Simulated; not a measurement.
Start from Ge in the diamond structure (space group Fd-3m, No. 227; a = 5.762 Å).

The other end (x = 1) is Si in the diamond structure (space group Fd-3m, No. 227): 20.46 Å³/atom, gap 0.61 eV.

All numbers come from PBE (PAW, no spin-orbit coupling), earlier PAW set.

Base values:

* **Shortest interatomic distance**: 4.715 bohr

Now apply this change: a fraction x = 0.625 of the Ge sites is given to Si, ordered in a cell of 8 atoms (starting symmetry Amm2) and fully relaxed.

Tabulated Pauling electronegativity and covalent radius: Ge 2.01, 1.20 Å; Si 1.90, 1.11 Å.

Starting cell:

```yaml
crystal:
  lattice:
    - [0.00000, -2.79156, -2.79156]
    - [-5.58312, 2.79156, -2.79156]
    - [5.58312, 2.79156, -2.79156]
  atoms:
    - { symbol: Ge, position: [0.00000, 0.75000, 0.25000] }
    - { symbol: Si, position: [0.50000, 0.75000, 0.75000] }
    - { symbol: Si, position: [0.50000, 0.25000, 0.25000] }
    - { symbol: Ge, position: [0.00000, 0.25000, 0.75000] }
    - { symbol: Si, position: [0.50000, 0.62500, 0.37500] }
    - { symbol: Ge, position: [0.00000, 0.62500, 0.87500] }
    - { symbol: Si, position: [0.00000, 0.12500, 0.37500] }
    - { symbol: Si, position: [0.50000, 0.12500, 0.87500] }
```

**Question.** What happens to the mixing energy?

**Answer.** The mixing energy amounts to +0.02 eV/atom (to 0.01 eV only: unlike meshes or grids).

**Question.** What does the calculation give for the deviation of the volume from the linear after the change?

**Answer.** The deviation of the volume from the linear (Vegard-type) interpolation comes out as -0.9 %.

**Question.** How does this affect the shortest interatomic distance?

**Answer.** The shortest interatomic distance shrinks by 0.235 bohr to 4.480 bohr.

These are small ordered cells, not random alloys; other orderings at the same x differ. Whether these cells are dynamically stable was not tested. A zero or small gap of Ge can be the functional's error rather than a property of the material.
